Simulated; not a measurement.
# Relaxation of the atoms of AlAgSe2 (I-42d, 8 atoms in the cell) at several settings

```
CELL_PARAMETERS angstrom
     -2.97800     2.97800     5.37500
      2.97800    -2.97800     5.37500
      2.97800     2.97800    -5.37500
ATOMIC_POSITIONS crystal
  Ag 0.00000 0.00000 0.00000
  Ag 0.75000 0.25000 0.50000
  Se 0.37500 0.39500 0.52000
  Se 0.60500 0.12500 0.98000
  Se 0.87500 0.85500 0.48000
  Se 0.14500 0.62500 0.02000
  Al 0.50000 0.50000 0.00000
  Al 0.25000 0.75000 0.50000
```

Base: LDA (PW92), harder PAW files (source: dft) made with PBE. Its settings: basis.ecutwfc = 900 eV; kpoints.mp_grid.grid = 4 4 4; hamiltonian.xc = lda; hamiltonian.pseudopotentials = {kind: paw, source: dft}; scf.occupations.method = cold; scf.occupations.width = 0.05 eV. Starting volume 23.83 Å³ per atom.

Each line gives the change from the base single point and the result:

- atoms moved at random; scf.convergence.dr2_threshold: default (1e-07 eV) → 0.001 eV; relax: default → atoms; relax.f_tol: default → 0.03 eV/Å: pressure -1.63 GPa; largest force (vector length) 0.007 eV/Å; relaxation steps 3; free energy against the base single point -6.3 meV/atom.
- atoms moved at random; relax: default → atoms; relax.f_tol: default → 0.1 eV/Å: pressure -1.63 GPa; largest force (vector length) 0.005 eV/Å; relaxation steps 3; free energy against the base single point -6.3 meV/atom.
- atoms moved at random; relax: default → atoms; relax.f_tol: default → 0.005 eV/Å: pressure -1.63 GPa; largest force (vector length) 0.005 eV/Å; relaxation steps 4; free energy against the base single point -6.3 meV/atom.

The starting cell comes from a database of published, mostly measured structures (it also holds non-ambient and calculated ones), without a prior relaxation at this level. The program's pressure includes its estimate of the finite-basis (Pulay) stress.

Keys are those of the program.
